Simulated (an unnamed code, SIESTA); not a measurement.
A SIESTA input for a self-consistent single point of LaB6 (Pm-3m, 7 atoms in the cell) (DFT, GGA PBE, numerical atomic orbitals DZP, PseudoDojo PBE standard norm-conserving potentials (rewritten from UPF to PSML)):

```
# files in the folder: La.psml B.psml (PseudoDojo PBE standard)
SystemName  LaB6
SystemLabel LaB6

NumberOfAtoms                7
NumberOfSpecies              2
%block ChemicalSpeciesLabel
  1 57 La
  2 5 B
%endblock ChemicalSpeciesLabel
LatticeConstant              1.0 Ang
%block LatticeVectors
     4.186246000    0.000000000    0.000000000
     0.000000000    4.186246000    0.000000000
     0.000000000    0.000000000    4.186246000
%endblock LatticeVectors
AtomicCoordinatesFormat      Ang
%block AtomicCoordinatesAndAtomicSpecies
     0.000000000    0.000000000    0.000000000  1
     3.349499150    2.093123000    2.093123000  2
     0.836746850    2.093123000    2.093123000  2
     2.093123000    3.349499150    2.093123000  2
     2.093123000    0.836746850    2.093123000  2
     2.093123000    2.093123000    3.349499150  2
     2.093123000    2.093123000    0.836746850  2
%endblock AtomicCoordinatesAndAtomicSpecies

XC.functional                GGA
XC.authors                   PBE
PAO.BasisSize                DZP
PAO.EnergyShift              0.01 Ry
MeshCutoff                   300 Ry
%block kgrid.MonkhorstPack
    7   0   0  0.0
    0   7   0  0.0
    0   0   7  0.0
%endblock kgrid.MonkhorstPack
OccupationFunction           MP
OccupationMPOrder            0
ElectronicTemperature        136.0 meV

MaxSCFIterations             150
SCF.Mixer.Method             Pulay
SCF.Mixer.Weight             0.2
SCF.Mixer.History            6
SCF.DM.Tolerance             1.0E-04
Diag.ParallelOverK           true
WriteForces                  true
Charge.Mulliken              end
```

Question: Give the unnamed-code input for the same structure, mesh, smearing and functional.

Answer: One input that does it (others would too):

Unnamed-code input:
```yaml
# LaB6
crystal:
  lattice:
    - [4.186246, 0.000000, 0.000000]
    - [0.000000, 4.186246, 0.000000]
    - [0.000000, 0.000000, 4.186246]
  atoms:
    - { symbol: La, position: [0.000000, 0.000000, 0.000000] }
    - { symbol: B, position: [0.800120, 0.500000, 0.500000] }
    - { symbol: B, position: [0.199880, 0.500000, 0.500000] }
    - { symbol: B, position: [0.500000, 0.800120, 0.500000] }
    - { symbol: B, position: [0.500000, 0.199880, 0.500000] }
    - { symbol: B, position: [0.500000, 0.500000, 0.800120] }
    - { symbol: B, position: [0.500000, 0.500000, 0.199880] }
kpoints:
  mp_grid: { grid: [7, 7, 7] }
hamiltonian:
  xc: pbe
  pseudopotentials: { paw: { folder: ./paw }, kind: paw }
scf:
  occupations: { method: gaussian, width: 0.136 eV }
output:
  forces: true
  eigenvalues: true
  stress: true
```

Basis settings and potentials, where a program has them, do not carry over. This input uses DFT, PBE, plane waves, PAW files.

The starting cell comes from a database of computed structures (which also holds hypothetical and non-ambient phases and stackings), without a prior relaxation at this level. Its lattice was rescaled by a random factor within 2.5 % of one.
